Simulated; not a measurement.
TaSe2 (P6₃/mmc, No. 194; undistorted form, which takes a superstructure on cooling), treated with rVV10 (PAW).

Run with plane-wave cutoff 500 eV, scalar-relativistic PAW data made under PBE.

Computed at the level's own relaxed cell.

Question: What does this level give for the volume per atom, lattice parameter a and lattice parameter c?

Answer: 
- volume per atom = 22.70 Å³/atom
- lattice parameter a = 3.499 Å
- lattice parameter c = 12.847 Å

Spin–orbit coupling is not included.

Computed values are for the static lattice.

The result took around 3 core-minutes (rough).

The program is a first-principles code.
